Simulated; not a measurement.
# Ge2Sb2Te5, pressure series

The parent structure is Ge$_{2}$Sb$_{2}$Te$_{5}$ (space group P-3m1, No. 164; a = 4.2936 Å, c = 17.6359 Å).

Cell and atoms are relaxed at each pressure.

Levels (PAW, earlier PAW set): PBE (420 eV, no spin-orbit coupling); r2SCAN (500 eV, no spin-orbit coupling).

The base cell above is that of PBE; each level relaxes its own structures.

```
case              band gap, PBE  band gap, r2SCAN
----------------  -------------  ----------------
pressure 0.9 GPa        0.30 eV           0.35 eV
pressure 2.1 GPa        0.15 eV           0.15 eV
pressure 4.5 GPa           zero                 …
pressure 9 GPa             zero                 …
pressure 15 GPa            zero              zero
pressure 30 GPa            zero                 …
```

Problem. Complete the table.

Solution. 
- pressure 4.5 GPa, band gap, r2SCAN: zero
- pressure 9 GPa, band gap, r2SCAN: zero
- pressure 30 GPa, band gap, r2SCAN: zero

The two levels differ by at most about 0.05 eV. They put the cases in the same order.

The mesh was chosen for an insulator and is coarse for the gapless case. Spin-orbit coupling, missing from the scalar runs, can matter with Sb and Te. Load acts through the strain it causes; cell and atoms are relaxed under it. No phonon test of stability was made. Competing high-pressure phases were not computed. All final runs are without spin polarisation. The zero or small gap of Ge2Sb2Te5 under pressure 0.9 GPa, Ge2Sb2Te5 under pressure 2.1 GPa, Ge2Sb2Te5 under pressure 4.5 GPa and Ge2Sb2Te5 under pressure 9 GPa can change with the level of theory.
